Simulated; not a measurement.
Band offsets of CdSe less MgSe at a (001) junction, both in the zinc blende type (MgSe and CdSe held in this type, which need not be the stable form) on the lattice of MgSe, plain interfaces, from a 6/6 superlattice relaxed at PBE. Every level ran on that geometry; hybrids on coarser meshes.

Levels used, each named beside its values: PBE (plane waves to 420 eV, PAW); r2SCAN (plane waves to 500 eV, PAW); HSE06 (plane waves to 420 eV, PAW). Geometries and values that name no level are of the first. Scalar-relativistic, without spin–orbit coupling; PBE gaps are too small against experiment. Its k-point mesh 6×6×1, Fermi–Dirac width 0.01 eV. HSE06 ran on meshes of its own (5×5×4, 5×5×3, 4×4×1); its edges and gaps are taken over the mesh and over extra points off it, mostly where PBE has its edges.

```csv
level,valence offset (eV),conduction offset (eV),alignment
PBE,+0.78,–,–
r2SCAN,+0.81,-1.49,type I
HSE06,___,___,–
```

Q: Some entries are withheld; supply them.

A: 
- HSE06, valence offset (eV): +0.83
- HSE06, conduction offset (eV): -1.31

Against the last row, PBE's valence offset differs by -0.05 eV (PBE less that row).
